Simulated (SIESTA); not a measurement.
Worked example: self-consistent single point of B₆Pb (P1, 7 atoms in the cell) in SIESTA.

Method of the run: LDA PW92, numerical atomic orbitals DZP, PseudoDojo LDA standard norm-conserving potentials (rewritten from UPF to PSML) (SIESTA 5.4.2).

The change in words: atoms moved at random. Reference geometry:
```xyz
7
Lattice="4.1526 0.0000 0.0000 0.0000 4.1526 0.0000 0.0000 0.0000 4.1526" Properties=species:S:1:pos:R:3 pbc="T T T"
B      0.8430     2.0763     2.0763
B      3.3096     2.0763     2.0763
B      2.0763     0.8430     2.0763
B      2.0763     3.3096     2.0763
B      2.0763     2.0763     0.8430
B      2.0763     2.0763     3.3096
Pb     0.0000     0.0000     0.0000
```

Reference input (self-consistent single point, DFT, LDA PW92, numerical atomic orbitals DZP, PseudoDojo LDA standard norm-conserving potentials (rewritten from UPF to PSML)): XC.functional = LDA; XC.authors = PW92; potentials = PseudoDojo LDA standard; PAO.BasisSize = DZP; PAO.EnergyShift = 0.005 Ry; MeshCutoff = 350 Ry; kgrid.MonkhorstPack = 4 4 4; OccupationFunction = FD; ElectronicTemperature = 10 K; MaxSCFIterations = 150; SCF.Mixer.Method = Pulay; SCF.Mixer.Weight = 0.1. This run's input differs from it in these lines:

```diff
@@ -18,9 +18,9 @@
 %block AtomicCoordinatesAndAtomicSpecies
-     0.842972116    2.076286000    2.076286000  1
-     3.309599884    2.076286000    2.076286000  1
-     2.076286000    0.842972116    2.076286000  1
-     2.076286000    3.309599884    2.076286000  1
-     2.076286000    2.076286000    0.842972116  1
-     2.076286000    2.076286000    3.309599884  1
-     0.000000000    0.000000000    0.000000000  2
+     0.825797078    2.101662367    2.079973484  1
+     3.295178001    2.141734687    2.140090269  1
+     2.084105293    0.852759728    2.071082827  1
+     2.039469297    3.280776882    2.036334105  1
+     2.090662204    2.029220749    0.788785204  1
+     2.181067849    2.058849350    3.320338435  1
+    -0.058563723   -0.007283611    0.021107523  2
 %endblock AtomicCoordinatesAndAtomicSpecies
```

The program printed (abridged):

```
        iscf     Eharris(eV)        E_KS(eV)     FreeEng(eV)     dDmax    Ef(eV) dHmax(eV)
   scf:    1    -2346.796003    -2385.221451    -2385.221451  1.614668 -7.793571  9.058827
   scf:    2    -2389.677072    -2387.520875    -2387.520875  0.125591 -7.050242  7.231261
   scf:    3    -2392.947932    -2391.589493    -2391.589493  0.258434 -6.004736  0.591629
   scf:    4    -2391.080795    -2391.448654    -2391.448654  0.054561 -6.416830  1.590699
   scf:    5    -2391.582019    -2391.636244    -2391.636244  0.076264 -6.211552  0.695075
   [... 3 lines left out ...]
   scf:    9    -2391.670740    -2391.670711    -2391.670711  0.000361 -5.950113  0.017244
   scf:   10    -2391.670740    -2391.670732    -2391.670732  0.000548 -5.942923  0.001648
   scf:   11    -2391.670732    -2391.670732    -2391.670732  0.000168 -5.943592  0.000499
   scf:   12    -2391.670732    -2391.670732    -2391.670732  0.000066 -5.943687  0.000417
SCF Convergence by DM+H criterion
max |DM_out - DM_in|         :     0.0000660890
max |H_out - H_in|      (eV) :     0.0004169450
SCF cycle converged after 12 iterations

Using DM_out to compute the final energy and forces

siesta: E_KS(eV) =            -2391.6707

siesta: E_KS - E_eggbox =     -2391.6707

siesta: Atomic forces (eV/Ang):
     1    0.444904   -0.316288    0.241991
     2    1.397742   -0.739277   -1.653458
     3   -0.376977   -0.811317   -0.316700
     4    0.162594    1.545131    0.178912
     5    0.204360    0.295327    2.116892
     6   -1.901544    0.001000   -0.635727
     7    0.068597    0.025709    0.066861
   Tot   -0.000325    0.000284   -0.001230
   Max    2.116892
   Res    0.914884    sqrt( Sum f_i^2 / 3N )
   Max    2.116892    constrained

   [... lines left out ...]
siesta: FreeEng =     -2391.670732
   [... lines left out ...]
siesta:    -0.039468   -0.001429    0.028920
siesta:    -0.001429   -0.037030    0.002199
siesta:     0.028920    0.002199   -0.035699

siesta: Cell volume =         71.606346 Ang**3

siesta: Pressure (static):
siesta:                Solid            Molecule  Units
siesta:           0.00040733          0.00041943  Ry/Bohr**3
siesta:           0.03739890          0.03851026  eV/Ang**3
siesta:          59.91964763         61.70023711  kBar
```

The run converged in 12 iterations. Against the reference run the free energy goes up by 41.2 meV/atom, the pressure goes from 5.20 to 5.99 GPa, the largest force goes from 0.252 to 2.288 eV/Å and the gap on the mesh goes from 0.866 to 0.533 eV.

The starting cell comes from a database of computed structures (which also holds hypothetical and non-ambient phases and stackings), without a prior relaxation at this level. Its lattice was rescaled by a random factor within 2.5 % of one. For this run, on top of that: atoms moved at random. Spin-orbit coupling is off. Values carry the incompleteness of an atom-centred basis. With a pressure of about 6 GPa the cell is away from its equilibrium volume at this level. Forces in this geometry exceed 1 eV/Å.

Cost on one core of a shared machine: roughly 3 min.
